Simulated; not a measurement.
Start of a relaxation of InTe on CdI2 (CdI2 octahedral (1T); InTe a predicted or substrate-bound sheet, here free; layers strained to one cell):

```
CELL_PARAMETERS angstrom
      4.24647     0.00000     0.00000
     -2.12323     3.67755     0.00000
      0.00000     0.00000    30.12000
ATOMIC_POSITIONS crystal
  I  0.66667 0.33333 0.29880
  Cd 0.00000 0.00000 0.35591
  I  0.33333 0.66667 0.41301
  Te 0.66667 0.33333 0.51594
  In 0.33333 0.66667 0.56175
  In 0.33333 0.66667 0.65538
  Te 0.66667 0.33333 0.70120
```

Calculation: PBE+D3(BJ) (plane waves to 420 eV, PAW). Spin–orbit coupling is left out. Its k-point mesh 9×9×1, Fermi–Dirac width 0.01 eV. A dipole correction is on.

Held fixed: the whole cell; free forces relaxed under 0.012 eV/Å.

Problem. What does it relax into, and how much energy is released?

Solution. The energy falls by 0.037 eV, and the end has space group P3m1, which the start had and the run cannot lower; the largest move of an atom within the cell is 0.168 Å (I1).

```
CELL_PARAMETERS angstrom
      4.24647     0.00000     0.00000
     -2.12323     3.67755     0.00000
      0.00000     0.00000    30.12000
ATOMIC_POSITIONS crystal
  I  0.66667 0.33333 0.29324
  Cd 0.00000 0.00000 0.35091
  I  0.33333 0.66667 0.40838
  Te 0.66667 0.33333 0.51835
  In 0.33333 0.66667 0.56616
  In 0.33333 0.66667 0.65855
  Te 0.66667 0.33333 0.70640
```
